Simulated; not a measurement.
Start of a relaxation of (ZnS)8/(ZnSe)10 zinc blende (110) superlattice on ZnSe:

```yaml
crystal:
  lattice:
    - [4.05397, 0.00000, 0.00000]
    - [0.00000, 5.73216, 0.00000]
    - [0.00000, 0.00000, 35.09295]
  atoms:
    - { symbol: Zn, position: [0.00000, 0.00000, 0.00000] }
    - { symbol: S, position: [0.50000, 0.25000, 0.00000] }
    - { symbol: Zn, position: [0.50000, 0.50000, 0.05280] }
    - { symbol: S, position: [0.00000, 0.75000, 0.05280] }
    - { symbol: Zn, position: [0.00000, 0.00000, 0.10560] }
    - { symbol: S, position: [0.50000, 0.25000, 0.10560] }
    - { symbol: Zn, position: [0.50000, 0.50000, 0.15840] }
    - { symbol: S, position: [0.00000, 0.75000, 0.15840] }
    - { symbol: Zn, position: [0.00000, 0.00000, 0.21120] }
    - { symbol: S, position: [0.50000, 0.25000, 0.21120] }
    - { symbol: Zn, position: [0.50000, 0.50000, 0.26400] }
    - { symbol: S, position: [0.00000, 0.75000, 0.26400] }
    - { symbol: Zn, position: [0.00000, 0.00000, 0.31680] }
    - { symbol: S, position: [0.50000, 0.25000, 0.31680] }
    - { symbol: Zn, position: [0.50000, 0.50000, 0.36960] }
    - { symbol: S, position: [0.00000, 0.75000, 0.36960] }
    - { symbol: Zn, position: [0.00000, 0.00000, 0.42488] }
    - { symbol: Se, position: [0.50000, 0.25000, 0.42488] }
    - { symbol: Zn, position: [0.50000, 0.50000, 0.48264] }
    - { symbol: Se, position: [0.00000, 0.75000, 0.48264] }
    - { symbol: Zn, position: [0.00000, 0.00000, 0.54040] }
    - { symbol: Se, position: [0.50000, 0.25000, 0.54040] }
    - { symbol: Zn, position: [0.50000, 0.50000, 0.59816] }
    - { symbol: Se, position: [0.00000, 0.75000, 0.59816] }
    - { symbol: Zn, position: [0.00000, 0.00000, 0.65592] }
    - { symbol: Se, position: [0.50000, 0.25000, 0.65592] }
    - { symbol: Zn, position: [0.50000, 0.50000, 0.71368] }
    - { symbol: Se, position: [0.00000, 0.75000, 0.71368] }
    - { symbol: Zn, position: [0.00000, 0.00000, 0.77144] }
    - { symbol: Se, position: [0.50000, 0.25000, 0.77144] }
    - { symbol: Zn, position: [0.50000, 0.50000, 0.82920] }
    - { symbol: Se, position: [0.00000, 0.75000, 0.82920] }
    - { symbol: Zn, position: [0.00000, 0.00000, 0.88696] }
    - { symbol: Se, position: [0.50000, 0.25000, 0.88696] }
    - { symbol: Zn, position: [0.50000, 0.50000, 0.94472] }
    - { symbol: Se, position: [0.00000, 0.75000, 0.94472] }
```

Calculation: PBE (plane waves to 420 eV, PAW). Scalar-relativistic, without spin–orbit coupling. Its k-point mesh 6×4×1, Fermi–Dirac width 0.01 eV.

Held fixed: cell quantities a, b, angles; free forces relaxed under 0.02 eV/Å.

Task: What does it relax into, and how much energy is released?

Result: The energy falls by 0.126 eV, and the end has space group Pmn2_1, which the start had and the run cannot lower.

```yaml
crystal:
  lattice:
    - [4.05397, 0.00000, 0.00000]
    - [0.00000, 5.73216, 0.00000]
    - [0.00000, 0.00000, 35.19181]
  atoms:
    - { symbol: Zn, position: [0.00000, 0.01264, 0.99989] }
    - { symbol: S, position: [0.50000, 0.24787, 0.99932] }
    - { symbol: Zn, position: [0.50000, 0.51067, 0.05205] }
    - { symbol: S, position: [0.00000, 0.74991, 0.05239] }
    - { symbol: Zn, position: [0.00000, 0.00953, 0.10539] }
    - { symbol: S, position: [0.50000, 0.25000, 0.10511] }
    - { symbol: Zn, position: [0.50000, 0.50903, 0.15822] }
    - { symbol: S, position: [0.00000, 0.74945, 0.15834] }
    - { symbol: Zn, position: [0.00000, 0.00903, 0.21138] }
    - { symbol: S, position: [0.50000, 0.24945, 0.21126] }
    - { symbol: Zn, position: [0.50000, 0.50953, 0.26420] }
    - { symbol: S, position: [0.00000, 0.75000, 0.26449] }
    - { symbol: Zn, position: [0.00000, 0.01067, 0.31755] }
    - { symbol: S, position: [0.50000, 0.24991, 0.31721] }
    - { symbol: Zn, position: [0.50000, 0.51264, 0.36971] }
    - { symbol: S, position: [0.00000, 0.74787, 0.37028] }
    - { symbol: Zn, position: [0.00000, 0.99281, 0.42470] }
    - { symbol: Se, position: [0.50000, 0.24717, 0.42570] }
    - { symbol: Zn, position: [0.50000, 0.49552, 0.48345] }
    - { symbol: Se, position: [0.00000, 0.74659, 0.48296] }
    - { symbol: Zn, position: [0.00000, 0.99612, 0.54064] }
    - { symbol: Se, position: [0.50000, 0.24609, 0.54096] }
    - { symbol: Zn, position: [0.50000, 0.49665, 0.59848] }
    - { symbol: Se, position: [0.00000, 0.74662, 0.59833] }
    - { symbol: Zn, position: [0.00000, 0.99666, 0.65593] }
    - { symbol: Se, position: [0.50000, 0.24666, 0.65606] }
    - { symbol: Zn, position: [0.50000, 0.49666, 0.71366] }
    - { symbol: Se, position: [0.00000, 0.74666, 0.71354] }
    - { symbol: Zn, position: [0.00000, 0.99665, 0.77111] }
    - { symbol: Se, position: [0.50000, 0.24662, 0.77127] }
    - { symbol: Zn, position: [0.50000, 0.49612, 0.82896] }
    - { symbol: Se, position: [0.00000, 0.74609, 0.82863] }
    - { symbol: Zn, position: [0.00000, 0.99552, 0.88615] }
    - { symbol: Se, position: [0.50000, 0.24659, 0.88664] }
    - { symbol: Zn, position: [0.50000, 0.49281, 0.94489] }
    - { symbol: Se, position: [0.00000, 0.74717, 0.94389] }
```
